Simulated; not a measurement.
This concerns the formation energy of the neutral V_C in WC (rock salt, Fm-3m). This isn't the stable phase of WC, which is hexagonal (P-6m2), so the value doesn't hold for ordinary tungsten carbide. Reaction: 8 WC (rock salt) → cell A + C (graphite).

Cell A: a supercell of 16 sites of WC (rock salt, Fm-3m) with one empty C site amid 6 W; the host is a cell whose start was taken from, or built on, an entry of a structure database, and that this text hasn't matched to a measured one; spin state with PBE: run without spin, k-point mesh 6×6×6.
```
CELL_PARAMETERS angstrom
      6.15366     0.00000     0.00000
      3.07683     5.32922     0.00000
      3.07683     1.77641     5.02444
ATOMIC_POSITIONS crystal
  W  0.00000 0.00000 0.00000
  W  0.01680 0.01680 0.48320
  C  0.25000 0.25000 0.75000
  W  0.01680 0.48320 0.01680
  C  0.25000 0.75000 0.25000
  W  0.01680 0.48320 0.48320
  C  0.25000 0.75000 0.75000
  W  0.48320 0.01680 0.01680
  C  0.75000 0.25000 0.25000
  W  0.48320 0.01680 0.48320
  C  0.75000 0.25000 0.75000
  W  0.48320 0.48320 0.01680
  C  0.75000 0.75000 0.25000
  W  0.50000 0.50000 0.50000
  C  0.75000 0.75000 0.75000
```

Reference: C (graphite, P6₃/mmc), 4 atoms in the cell, k-point mesh 18×18×6 on the run's own vectors. Conventional cell: a = b = 2.465 Å, c = 6.742 Å, α = β = 90.00°, γ = 120.00°.

Reference: WC (rock salt, Fm-3m), 16 atoms in the cell, the relaxed perfect crystal repeated, atoms not moved again; this is a cell whose start was taken from, or built on, an entry of a structure database, and that this text hasn't matched to a measured one; spin state with PBE: run without spin, k-point mesh 6×6×6 on the run's own vectors.

Plane-wave PAW calculations with the program, its default PAW set, cutoff 420 eV, 500 eV for r2SCAN. The structures are at rest with PBE+D3(BJ), within the held lattices; other levels are single points on them. Neutral cells; Fermi-Dirac smearing of at most 0.05 eV in the solids, energies taken to zero width. The lattices are those relaxed with PBE+D3(BJ), so at other levels the solids can be strained, which adds to the spread. A dispersion term (D3(BJ), or D4 for r2SCAN) was computed beside these levels and is taken off wherever the name lacks it. Nuclei at rest; no vibrational terms. Cells are local rest points, mostly with their start's symmetry. The runs are scalar-relativistic, without spin-orbit coupling. No correction for cell size. The cell is small for its defects, so this is an ordered compound on the host's lattice rather than an isolated defect. The value holds for the reservoirs listed; other chemical potentials shift it. Cell A has symmetry Fm-3m within 0.02 Å and got no random move, so less symmetric positions, which may lie lower, weren't tried.

Task: Give the value at the level PBE+D3(BJ).

Result: -1.88 eV, for 8 WC (rock salt) → cell A + C (graphite).

Task: What do the other levels give, and how wide is the spread?

Result: 
| Method | value (eV) | less PBE+D3(BJ) |
|---|---|---|
| PBE | -2.17 | -0.29 |
| r2SCAN | -2.31 | -0.43 |

The levels shown span 0.43 eV, from r2SCAN (-2.31) to PBE+D3(BJ) (-1.88).
